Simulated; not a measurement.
Consider the following.

```yaml
crystal:
  lattice:
    - [-2.63106, 2.61621, 3.18918]
    - [2.64767, -2.71262, 3.28068]
    - [2.60337, 2.68493, -3.26723]
  atoms:
    - { symbol: Na, position: [0.75318, 0.25024, 0.50400] }
    - { symbol: Na, position: [0.24682, 0.74976, 0.49600] }
    - { symbol: H, position: [0.22008, 0.22139, 0.44200] }
    - { symbol: H, position: [0.77992, 0.77861, 0.55800] }
    - { symbol: H, position: [0.21757, 0.78032, 0.99871] }
    - { symbol: H, position: [0.78243, 0.21968, 0.00129] }
    - { symbol: Pd, position: [0.00000, 0.00000, 0.00000] }
```

No spin polarisation.

The values are results of Kohn–Sham DFT with the r2SCAN functional, run with PAW and 500 eV plane waves, scalar-relativistic without spin-orbit coupling, not measurements. Γ-centred 9×9×9 mesh, Fermi–Dirac width 0.05 eV.

**Question.** Predict the band gap.

**Answer.** 2.61 eV.

**Question.** What is the computed stress (xx, yy, zz, yz, xz, xy; compression positive)?

**Answer.** (0.28, -0.18, 0.35, 0.25, -0.04, 0.10) GPa.

The cells carry an imposed strain or load. Stability against distortions was not tested. The cell was made from Na2PdH4 (space group I4/mmm, No. 139; a cell from a computed database, its experimental status unchecked) by this change: strain tensor (xx, yy, zz, yz, xz, xy) = (−0.43, +0.52, −0.68, −1.48, +0.26, −0.53) %.
